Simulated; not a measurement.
**Worked example: self-consistent single point of CsAu (Pm-3m, 2 atoms in the cell) in the unnamed code**

Computed with LDA (PW92), default PAW files made with PBE (plane waves; the unnamed code).

This input was run:

Unnamed-code input:
```yaml
crystal:
  lattice:
    - [4.258000, 0.000000, 0.000000]
    - [0.000000, 4.258000, 0.000000]
    - [0.000000, 0.000000, 4.258000]
  atoms:
    - { symbol: Au, position_ang: [0.000000, 0.000000, 0.000000] }
    - { symbol: Cs, position_ang: [2.129000, 2.129000, 2.129000] }
basis:
  ecutwfc: 420.0
kpoints:
  mp_grid: { grid: [6, 6, 6] }
hamiltonian:
  xc: lda
  pseudopotentials: { kind: paw }
scf:
  occupations: { method: cold, width: 0.136 }
output:
  forces: true
  eigenvalues: true
  stress: true
```

Output (repeated stretches shortened):

```
WARN dft: RAYON_NUM_THREADS=1 ignored (pool sized by the plan → 1); use --threads N
Pseudopotentials: kind: paw
Pseudopotential: Au, paw, valence charge 19
Pseudopotential: Cs, paw, valence charge 9
Crystal: 2 atoms, lattice volume = 77.200 Å³
Basis set: ecut = 420 eV, 1503 PW (Γ)
Bands: 18, of which v1, the nominal top of the filled ones, is band 14 counted from 1 (13 counted from 0)
Symmetry: 48 space group operations
Space group: Pm-3m (ITA 221), of the structure as read, at distance tolerance 4.3e-5 Å
k-points: 20 of 216
PAW frozen core: Au, regenerated for the run's functional, and the local potential with it
PAW frozen core: Cs, regenerated for the run's functional, and the local potential with it
Initial density: superposition of atomic densities (neutral atoms: chi_scale 0, normalization atom), corrected by the library's trained network
Initial wavefunctions: pseudopotential atomic-orbital guess
Eigensolver: davidson
Functional: x = slater, c = lda
SCF iter   1: F=—  HF=-18370.110150 eV  |F-HF|=—  |Δ(HF+E_count)|=         —  Δρ=3.68e-3  dr2=1.02e-2  ethr=1.77e-3  ⟨swp⟩=5.6  Hψ=1757  notcnv=0
all-band conjugate gradients solve this SCF's bands
preconditioner: auto → Resta (q_TF=auto, 2.304 Å⁻¹)
SCF iter   2: F=—  HF=-18370.108246 eV  |F-HF|=—  |Δ(HF+E_count)|=   1.91e-3  S|Δr|=   5.33e-6  Δρ=1.86e-3  dr2=1.80e-3  ethr=3.63e-5  ⟨swp⟩=2.4  Hψ=688  notcnv=0
SCF iter   3: F=—  HF=-18370.107769 eV  |F-HF|=—  |Δ(HF+E_count)|=   4.77e-4  S|Δr|=   1.42e-6  Δρ=4.76e-4  dr2=1.93e-4  ethr=6.43e-6  ⟨swp⟩=2.0  Hψ=640  notcnv=0
SCF iter   4: F=—  HF=-18370.107755 eV  |F-HF|=—  |Δ(HF+E_count)|=   1.47e-5  S|Δr|=   3.41e-7  Δρ=1.23e-4  dr2=1.28e-5  ethr=6.88e-7  ⟨swp⟩=2.1  Hψ=449  notcnv=0
SCF iter   5: F=—  HF=-18370.107758 eV  |F-HF|=—  |Δ(HF+E_count)|=   3.29e-6  S|Δr|=   2.35e-7  Δρ=2.37e-5  dr2=4.77e-7  ethr=4.59e-8  ⟨swp⟩=2.0  Hψ=533  notcnv=0
SCF iter   6: F=-18370.107758 eV  HF=-18370.107758 eV  |F-HF|=1.08e-9  |Δ(HF+E_count)|=   4.62e-8  S|Δr|=   2.60e-8  Δρ=5.07e-6  dr2=1.72e-8  ethr=3.57e-10  ⟨swp⟩=6.0  Hψ=1699  notcnv=0
SCF 1 converged in 6 iterations: F = -18370.107758 eV  dr2 = 1.72e-8
SCF converged after 6 iterations
Stability not checked (fill_not_monotonic)
Free energy (F): -18370.107758 eV
F+E_penalty+E_count: -18370.107760 eV  (lagrangian_ev)
Harris-Foulkes:  -18370.107758 eV  (|F-HF|=1.08e-9)
Internal energy: -18370.107758 eV  (E = F + TS)
E sigma→0 (E₀):  -18370.107758 eV
Entropy (-TS):   0.000000 eV (0.000 meV/atom)
Fermi energy:    7.209019 eV
Step filling:    the computed levels leave a gap of 0.8884 eV = 6.5 smearing widths
--- Per-component energies (eV) ---
  E_band       = -465.477780
  E_kinetic    = 750.650932
  E_local      = -3313.036421  (includes V_loc(G=0)·N_el)
  E_nonlocal   = 113.320155
  E_hartree    = 1388.811350
  E_xc         = -398.959074
  E_vxc        = -400.885685  (∫ρ·V_xc dr)
  E_paw        = -14327.416906  (= ΣΔE_a)
  E_vpaw       = -393.146640  (= ΣTr[D̂ρ^β])
  E_aug_tail   = 0.001294  (compensation charges beyond the density's cutoff)
  E_ewald      = -2584.272361
  E_core_change = 0.793274  (= ΣΔE_core)
  E_smearing   = 0.000000  (= −TS)
  E_closure    = -0.000000  (closes the sum)
  E_count      = -0.000002  (occupations off the electron count; not in F)
  Σ components = -18370.107758   (vs F -18370.107758, Δ=0.00e0)
--- Forces (eV/Å), atoms counted from 1 ---
  atom   1  Au     0.00000000    -0.00000000    -0.00000000
  atom   2  Cs     0.00000000    -0.00000000     0.00000000
  max |Σ_I F_I| component: 9.63e-30 eV/Å
--- Stress (GPa, compression-positive) ---
       -2.150335      -0.000000       0.000000
       -0.000000      -2.150335      -0.000000
        0.000000       0.000000      -2.150335
  P = ⅓ Tr σ = -2.1503 GPa (-21.503 kbar)
  The stress holds the Pulay correction. Without it, at fixed plane waves, as pw.x and ABINIT print it: P = -2.1563 GPa
--- Band table (eV; the first three rows and the last of 20) ---
  k-point 0: bands = ["-96.9798", "-48.3021", "-48.3021", "-48.3021", "-14.6775", "-1.1634", "-1.1634", "-1.1634", "3.6155", "4.2381", "4.2381", "4.6577", "4.6577", "4.6577", "10.7056", "10.7056", "13.1491", "13.1491"]
  k-point 1: bands = ["-96.9798", "-48.3022", "-48.3020", "-48.3020", "-14.6638", "-1.4137", "-1.1510", "-1.1510", "4.0076", "4.2630", "4.3516", "4.6618", "4.6618", "4.6656", "10.3916", "10.6985", "12.4196", "12.4196"]
  k-point 2: bands = ["-96.9798", "-48.3024", "-48.3020", "-48.3020", "-14.6361", "-1.8443", "-1.1261", "-1.1261", "4.3138", "4.5296", "4.6731", "4.6731", "4.6814", "4.9900", "8.7555", "10.6829", "11.5217", "11.5217"]
  k-point 19: bands = ["-96.9798", "-48.3024", "-48.3024", "-48.3024", "-14.5232", "-1.7145", "-1.7145", "-1.7145", "4.6845", "4.6845", "4.6845", "4.8948", "4.8948", "6.6855", "8.2452", "8.2452", "8.2452", "15.6195"]
```

The run converged in 6 iterations.

The starting cell comes from a database of published, mostly measured structures (it also holds non-ambient and calculated ones), without a prior relaxation at this level. Spin-orbit coupling is off. The unnamed code's pressure includes its estimate of the finite-basis (Pulay) stress.
